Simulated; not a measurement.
Results of LDA (plane waves, PAW) for HfS3 (P2₁/m, No. 11, 8 atoms in the cell; start mp-9922).

Settings: plane-wave cutoff 520 eV, 8×10×4 k mesh (along the axes of the cell as run), Fermi–Dirac smearing 0.01 eV, scalar-relativistic PAW data made under PBE.

Cell (relaxed at this level):

```xyz
8
Lattice="4.9740 0.0000 0.0177 0.0000 3.5377 0.0000 -1.1370 0.0000 8.7254" Properties=species:S:1:pos:R:3 pbc="T T T"
Hf     0.6698     2.6533     5.7380
Hf     3.1672     0.8844     3.0051
S      4.2062     2.6533     1.4705
S     -0.3692     0.8844     7.2726
S      0.6759     0.8844     3.8895
S      3.1612     2.6533     4.8536
S      1.7176     0.8844     7.2594
S      2.1195     2.6533     1.4837
```

Problem. What does this level give for the band gap and Γ–Γ gap?

Solution. 
* **band gap**: 0.78 eV (on the SCF k mesh)
* **Γ–Γ gap**: 0.91 eV

Note: the relaxation could not lower the start's symmetry, so the cell can be a saddle point above a distorted one.

Spin–orbit coupling is not included.

The computed numbers hold no vibrational or temperature effects.

Cost on a shared machine: roughly 8 core-minutes.

A start named mp-… is a Materials Project structure, which need not be a measured phase.
